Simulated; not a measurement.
The reference is Pd in the fcc (Cu type) structure (space group Fm-3m, No. 225; relaxed with 0.1 eV smearing).

```
Pd
1.0
    0.00000     1.97266     1.97266
    1.97266     0.00000     1.97266
    1.97266     1.97266     0.00000
Pd
1
Direct
  0.00000   0.00000   0.00000
```

Cartesian axes are those of the cell as printed.

Computed with PBE (PAW; 420 eV plane waves; scalar-relativistic without spin-orbit coupling), earlier PAW set.

For the base:

```
Item                             Value
-----------------------------  -------
Pressure                       0.0 GPa
Shortest interatomic distance  2.790 Å
Band gap                          zero
```

It is then changed as follows: uniaxial strain ε_xx = −0.25 %, all other strain components held at zero, atoms relaxed at fixed cell.

Question: How does this affect the pressure, shortest interatomic distance, band gap and energy relative to the base?

Answer: The pressure (mean of the normal stresses, compression positive) goes from zero to 0.4 GPa; the shortest interatomic distance decreases by 0.0035 Å (2.790 Å → 2.786 Å); the band gap remains zero; the energy hardly moves.

Whether these cells are dynamically stable was not tested. The final runs are not spin-polarised.
